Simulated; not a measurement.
**MgO, thickness series**

The parent structure is MgO in the rock salt structure (space group Fm-3m, No. 225; a = 4.254 Å). Axes: x, y, z lie along the cube axes.

Free-standing slabs (2 atom(s) a layer) normal to the z axis with 15 Å of vacuum; in-plane cell held at bulk.

Levels (PAW): PBE (420 eV, no SOC); PBEsol (420 eV, scalar-relativistic without spin-orbit coupling).

The base cell above is that of PBE; each level relaxes its own structures.

```json
[
 {"case": "1 layer", "shift of the gap caused by the change, PBE": "-1.93 eV", "shift of the gap caused by the change, PBEsol": "-1.96 eV"},
 {"case": "2 layers", "shift of the gap caused by the change, PBE": "-1.16 eV", "shift of the gap caused by the change, PBEsol": "-1.20 eV"},
 {"case": "3 layers", "shift of the gap caused by the change, PBE": "-1.03 eV", "shift of the gap caused by the change, PBEsol": "-1.08 eV"},
 {"case": "4 layers", "shift of the gap caused by the change, PBE": "-0.94 eV", "shift of the gap caused by the change, PBEsol": "-0.98 eV"},
 {"case": "5 layers", "shift of the gap caused by the change, PBE": "-0.89 eV", "shift of the gap caused by the change, PBEsol": "-0.93 eV"},
 {"case": "6 layers", "shift of the gap caused by the change, PBE": "-0.85 eV", "shift of the gap caused by the change, PBEsol": "-0.90 eV"},
 {"case": "7 layers", "shift of the gap caused by the change, PBE": "-0.84 eV", "shift of the gap caused by the change, PBEsol": "-0.88 eV"}
]
```

PBE lies above PBEsol in every row, by 0.03 eV to 0.05 eV. They put the cases in the same order.

Stability against distortions was not tested.
